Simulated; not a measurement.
A computed series for InAs: response to strain

The reference is InAs in the zinc blende structure (space group F-43m, No. 216; a = 6.186 Å). Axes: x, y, z lie along the cube axes.

Strains are applied to the cell and any free atomic positions relax.

Level of theory: Kohn–Sham DFT with the PBE functional, run with PAW and 420 eV plane waves, without spin-orbit coupling.

Candidates:
(a) isotropic strain +5.24 %
(b) tensor shear ε_yz = −3.82 %
(c) isotropic strain +3.93 %

Notes on the quantities. energy relative to the base: free energy F.

### Question
Order them by energy relative to the base, lowest first.

### Answer
(b) tensor shear ε_yz = −3.82 % (+18 meV/atom), (c) isotropic strain +3.93 % (+54 meV/atom), (a) isotropic strain +5.24 % (+91 meV/atom)

The mesh was chosen for an insulator and is coarse for the gapless case. Stability against distortions was not tested. The final runs are not spin-polarised.
